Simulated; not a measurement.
Start from MoS$_{2}$ in the 2H-MoS2 type structure (space group P6_3/mmc, No. 194; a = 3.173 Å, c = 12.437 Å; layered, stacked along the Cartesian z axis).

The other end (x = 1) is MoTe2 (space group P6_3/mmc, No. 194; layered, stacked along the Cartesian z axis): 25.67 Å³/atom, gap 0.87 eV.

Computed with r2SCAN+rVV10 (plane waves to 500 eV, PAW, without spin-orbit coupling).

The change: a fraction x = 0.25 of the S sites is given to Te, ordered in a cell of 12 atoms (starting symmetry P-6m2) and fully relaxed.

Starting cell:

```
CELL_PARAMETERS angstrom
     -1.64027    -2.84103     0.00000
     -1.64027     2.84103     0.00000
      0.00000     0.00000   -25.71613
ATOMIC_POSITIONS crystal
  Mo 0.66667 0.33333 0.87500
  Mo 0.66667 0.33333 0.37500
  Mo 0.33333 0.66667 0.62500
  Mo 0.33333 0.66667 0.12500
  S  0.66667 0.33333 0.68755
  S  0.66667 0.33333 0.18755
  Te 0.33333 0.66667 0.93755
  S  0.33333 0.66667 0.43755
  S  0.33333 0.66667 0.81245
  Te 0.33333 0.66667 0.31245
  S  0.66667 0.33333 0.56245
  S  0.66667 0.33333 0.06245
```

Question: What does the calculation give for the mixing energy after the change?

Answer: The mixing energy is +0.06 eV/atom (to 0.01 eV only: unlike meshes or grids).

Question: What happens to the mean first-shell distances?

Answer: The mean first-shell distances amounts to S–Mo 2.418 Å (end compound 2.403 Å), Te–Mo 2.697 Å (end compound 2.721 Å).

Each cell is one ordered arrangement of few atoms, which overstates ordering effects compared with a random alloy. With Te present, leaving out spin-orbit coupling can change the band edges. No phonon test of stability was made. All final runs are without spin polarisation. The zero or small gap of Mo2TeS3 can change with the level of theory.

The program is a quantum-chemistry and plane-wave code.
